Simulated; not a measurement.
A 65-atom cell of B interstitial started as a split pair with Si in silicon, charge 0, off equilibrium (a step of a relaxation). These are PBE, PAW (plane waves to 420 eV) values and carry that method's errors. 2×2×2 shifted k-points, spin-polarised from a moment of 1 μB. The relaxation began from host sites, with small random moves. Other starts of this defect can end lower.

```
65
Lattice="10.940 0.000 0.000 0.000 10.940 0.000 0.000 0.000 10.940" Properties=species:S:1:pos:R:3 pbc="T T T"
Si     0.054     2.710     2.725
Si     1.380     1.426     1.364
Si     1.370     4.109     4.109
Si     2.707    -0.025     2.688
Si     2.724     2.704    -0.050
Si     4.104     1.376     4.102
Si     4.104     4.111     1.369
Si     0.003     0.001     5.479
Si    -0.023     2.747     8.151
Si     1.373     1.362     6.833
Si     1.367     4.111     9.570
Si     2.794     0.009     8.211
Si     2.730     2.733     5.477
Si     4.098     1.362     9.578
Si     4.108     4.107     6.832
Si     0.003     5.462    -0.004
Si    -0.009     8.247     2.693
Si     1.373     6.844     1.369
Si     1.375     9.571     4.098
Si     2.731     5.474     2.728
Si     2.717     8.165     0.041
Si     4.105     6.829     4.104
Si     4.095     9.567     1.367
Si     0.009     5.471     5.471
Si     0.013     8.173     8.254
Si     1.368     6.835     6.829
Si     1.369     9.608     9.621
Si     2.730     5.469     8.213
Si     2.729     8.201     5.475
Si     4.094     6.839     9.576
Si     4.103     9.565     6.833
Si     5.474    -0.006     0.006
Si     5.465     2.736     2.728
Si     6.833     1.375     1.365
Si     6.833     4.096     4.108
Si     8.225    -0.029     2.784
Si     8.148     2.750    -0.013
Si     9.572     1.370     4.094
Si     9.580     4.106     1.371
Si     5.477     0.003     5.464
Si     5.474     2.743     8.203
Si     6.832     1.361     6.840
Si     6.838     4.111     9.569
Si     8.206    -0.032     8.256
Si     8.204     2.743     5.474
Si     9.550     1.312     9.579
Si     9.570     4.094     6.838
Si     5.468     5.466     0.008
Si     5.464     8.202     2.729
Si     6.835     6.837     1.359
Si     6.832     9.575     4.109
Si     8.207     5.476     2.741
Si     8.253     8.217    -0.034
Si     9.580     6.840     4.099
Si     9.573     9.598     1.313
Si     5.469     5.473     5.479
Si     5.462     8.200     8.204
Si     6.839     6.829     6.841
Si     6.833     9.578     9.567
Si     8.206     5.479     8.203
Si     8.212     8.209     5.473
Si     9.578     6.835     9.579
Si     9.568     9.571     6.845
Si    -0.963     0.059     0.004
B      0.985    -0.058     0.013
```

Problem. Which atoms (counted from 1) feel the largest forces, and how much energy is released by the end of this relaxation?

Solution. 
```json
[
 {"atom": "Si46", "Fx": "-2.39", "Fy": "6.48", "Fz": "-6.10", "size (eV/Å)": "9.22"},
 {"atom": "Si55", "Fx": "-2.05", "Fy": "-4.49", "Fz": "4.65", "size (eV/Å)": "6.78"},
 {"atom": "Si64", "Fx": "3.45", "Fy": "-1.00", "Fz": "1.91", "size (eV/Å)": "4.07"},
 {"atom": "Si2", "Fx": "0.94", "Fy": "-1.41", "Fz": "-0.90", "size (eV/Å)": "1.92"},
 {"atom": "B65", "Fx": "-0.38", "Fy": "1.37", "Fz": "1.16", "size (eV/Å)": "1.83"},
 {"atom": "Si27", "Fx": "1.29", "Fy": "-0.81", "Fz": "-0.80", "size (eV/Å)": "1.72"}
]
```
Relaxation lowers the energy by 3.19 eV.
